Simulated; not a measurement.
Consider the surface energy of the Be(1 0 -1 0) slab, the mean of its two faces. Reaction: 16 Be (hcp) → cell A.

Cell A: a slab of Be (hcp, P6₃/mmc) cut along (1 0 -1 0), 16 atoms, rectangular cell of 2.26 × 3.56 Å (8.1 Å²), symmetry Pmma, 14.1 Å thick under 16 Å of vacuum, in-plane vectors held at the crystal's; planes from bottom to top: Be × 16; all atoms within 0.5 Å of the crystal's sites, so no reconstruction; spin state with PBE: run without spin, k-point mesh 20×13×1.
```
Be
1.0
    2.26391     0.00000     0.00000
    0.00000     3.56255     0.00000
    0.00000     0.00000    30.42506
Be
16
Cartesian
  1.69793   2.67191   8.17227
  0.56598   0.89064   8.67034
  0.56598   2.67191  10.05981
  1.69793   0.89064  10.62048
  1.69793   2.67191  11.98267
  0.56598   0.89064  12.58584
  0.56598   2.67191  13.91187
  1.69793   0.89064  14.55696
  1.69793   2.67191  15.86809
  0.56598   0.89064  16.51318
  0.56598   2.67191  17.83921
  1.69793   0.89064  18.44238
  1.69793   2.67191  19.80457
  0.56598   0.89064  20.36524
  0.56598   2.67191  21.75471
  1.69793   0.89064  22.25279
```

Reference: Be (hcp, P6₃/mmc), 2 atoms in the cell, a perfect crystal on lattice vectors that match the other cells', k-point mesh 20×13×23 on the run's own vectors.

All numbers come from an electronic-structure code, plane waves with PAW, its PAW set soft_1, cutoff 500 eV. The structures are at rest with PBE, within the held lattices; other levels are single points on them. Neutral cells; Fermi-Dirac smearing of at most 0.10 eV in the solids, energies taken to zero width. The lattices are those relaxed with PBE, so at other levels the solids can be strained. A dispersion term (D3(BJ), or D4 for r2SCAN) was computed beside these levels and is taken off wherever the name lacks it. Static lattices, no vibrational contributions. No structure search was made; lower ones may exist. No correction for cell size.

### Question
What is the computed value (r2SCAN)?

### Answer
1.98 J/m², for 16 Be (hcp) → cell A.
